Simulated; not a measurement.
AlSb under load (space group I-4m2), r2SCAN with spin-orbit coupling, rigid bands run with an electronic-structure code. Condition of this run: uniaxial stress zz = -1 GPa (compression positive) (the target of the relaxation). Band gap 1.22 eV, N_c = 2.64e19 cm⁻³ and N_v = 4.92e18 cm⁻³ at 300 K, conductivity masses along y (a = (0.00, 3.07, 3.14) Å; b = (3.07, 0.00, 3.14) Å; c = (3.07, 3.07, 0.00) Å) of 0.431 mₑ (electrons) and 0.347 mₑ (holes). Take k_BT = 0.02585 eV.

### Question
What thermal injection velocity √(2k_BT/πm) limits a ballistic channel along the direction named?

### Answer
8.20e6 cm/s for electrons and 9.13e6 cm/s for holes, a ratio of √(m_h/m_e) = 0.897, for dilute carriers.

### Question
What built-in voltage has an abrupt junction with N_A = 1e17 and N_D = 1e18 cm⁻³, all dopants ionised?

### Answer
V_bi = E_g/e − (k_BT/e) ln(N_c N_v/(N_A N_D)) = 1.22 − 0.02585 × 7.17 = 1.03 V, for the computed gap.

### Question
Find the intrinsic carrier density and the intrinsic Fermi level.

### Answer
n_i = √(N_c N_v) exp(−E_g/2k_BT) = 1.14e19 × exp(−23.60) = 6.4e8 cm⁻³. The level lies (k_BT/2) ln(N_v/N_c) = -22 meV from mid-gap (positive towards the conduction band). Each 0.1 eV added to the gap lowers n_i by a factor of 6.9.

Rigid bands with the computed gap; masses take one relaxation time for all states.
